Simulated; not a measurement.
# GeO2, response to strain

Take GeO2 in the rutile structure (space group P4_2/mnm, No. 136; a = 4.4875 Å, c = 2.9050 Å) as the base. Axes: x, y, z lie along a, b, c of the conventional cell.

Strains are applied to the cell and any free atomic positions relax; under biaxial strain the out-of-plane vector relaxes too.

Levels (PAW): PBE (420 eV, spin-orbit coupling left out); r2SCAN (500 eV, spin-orbit coupling left out).

The base cell above is that of PBE; each level relaxes its own structures.

```json
[
 {"case": "biaxial strain −2.06 %, plane normal [001], relaxed out of plane", "band gap, PBE": "1.40 eV", "band gap, r2SCAN": "2.76 eV"},
 {"case": "biaxial strain +0.30 %, plane normal [001], relaxed out of plane", "band gap, PBE": "1.21 eV", "band gap, r2SCAN": "2.48 eV"},
 {"case": "biaxial strain +4.66 %, plane normal [001], relaxed out of plane", "band gap, PBE": "1.09 eV", "band gap, r2SCAN": "2.20 eV"},
 {"case": "isotropic strain −0.13 %", "band gap, PBE": "1.27 eV", "band gap, r2SCAN": "2.57 eV"},
 {"case": "isotropic strain +1.27 %", "band gap, PBE": "0.79 eV", "band gap, r2SCAN": "2.01 eV"},
 {"case": "tensor shear ε_xz = −2.05 %", "band gap, PBE": "1.22 eV", "band gap, r2SCAN": "2.50 eV"},
 {"case": "strain tensor (xx, yy, zz, yz, xz, xy) = (−1.71, +0.39, +0.07, −1.52, −0.14, −0.37) %", "band gap, PBE": "1.35 eV", "band gap, r2SCAN": "2.66 eV"},
 {"case": "strain tensor (xx, yy, zz, yz, xz, xy) = (+0.87, −0.03, +0.87, −0.97, −0.07, +1.81) %", "band gap, PBE": "1.00 eV", "band gap, r2SCAN": "2.26 eV"}
]
```

PBE lies below r2SCAN in every row, by 1.11 eV to 1.36 eV. They disagree on the order of strain tensor (xx, yy, zz, yz, xz, xy) = (+0.87, −0.03, +0.87, −0.97, −0.07, +1.81) % and biaxial strain +4.66 %, plane normal [001], relaxed out of plane.

Whether these cells are dynamically stable was not tested.
